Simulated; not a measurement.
## Foreign atoms on the Cu site of Cu (fcc): PBE energies against size misfit

Each row is the PBE formation energy in eV of one foreign atom X on a Cu site (X_Cu), against the perfect crystal and the reservoirs in brackets. Δr is the covalent radius of X less that of Cu (Cordero and co-workers, 2008), a crude measure of size in ionic or metallic hosts. An elastic picture makes the cost grow as Δr²; charge, bonding and the reservoirs' own cohesion aren't in it, and the scatter shows how much they weigh.

Computed with an electronic-structure code (plane waves, PAW), its PAW set soft_1, cutoff 420 eV. The structures are at rest with PBE, within the held lattices. Neutral cells; Fermi-Dirac smearing of at most 0.10 eV in the solids, energies taken to zero width. A dispersion term (D3(BJ), or D4 for r2SCAN) was computed beside these levels and is taken off wherever the name lacks it. Space groups of crystals are read within 0.01 Å. Static lattices, no vibrational contributions. Spin-orbit coupling is left out. Values are for these cell sizes. Mesh and cell size may move defect energies by 0.1 eV or more.
- A cell is symmetric and got no random move, so less symmetric positions weren't tried (all rows).
- A relaxation starts from a structure prepared with the learned potential CHGNet (all rows).
- A relaxation runs on a coarser mesh than the energies (all rows).

```
system                         Δr (Å)  Δr² (Å²)    PBE
-----------------------------  ------  --------  -----
1. Pt_Cu (64 sites; Pt (fcc))    0.04     0.002  -0.51
2. Ta_Cu (64 sites; Ta (bcc))    0.38     0.144   1.26
3. Re_Cu (64 sites; Re (hcp))    0.19     0.036   2.06
4. W_Cu (64 sites; W (bcc))      0.30     0.090   2.24
5. Au_Cu (64 sites; Au (fcc))    0.04     0.002   0.03
6. Mo_Cu (64 sites; Mo (bcc))    0.22     0.048      …
```

Q: Fit a straight line of the PBE energy against Δr² to the complete rows and predict the withheld entry.

A: With x = Δr² and y = the PBE energy, the five complete rows give Σx = 0.274, Σy = 5.08, Σx² = 0.030140, Σxy = 0.45624. The slope is b = (nΣxy − ΣxΣy)/(nΣx² − (Σx)²) = 11.759 and the intercept a = (Σy − bΣx)/n = 0.372 eV. The fitted rows themselves scatter about the line by 0.88 eV (root mean square; median size 0.81), most for row 3 (1.26). For row 6, x = 0.048 gives y = 0.372 + (11.759) × (0.048) = 0.94 eV. The run itself gives 1.95 eV, so the line misses by 1.01 eV. Over all rows the energies spread by 1.05 eV about their mean and by 0.90 eV about the line, so about 27 % of their variance goes with the size misfit; so few rows show no cause.

The program is a code for electronic structure.
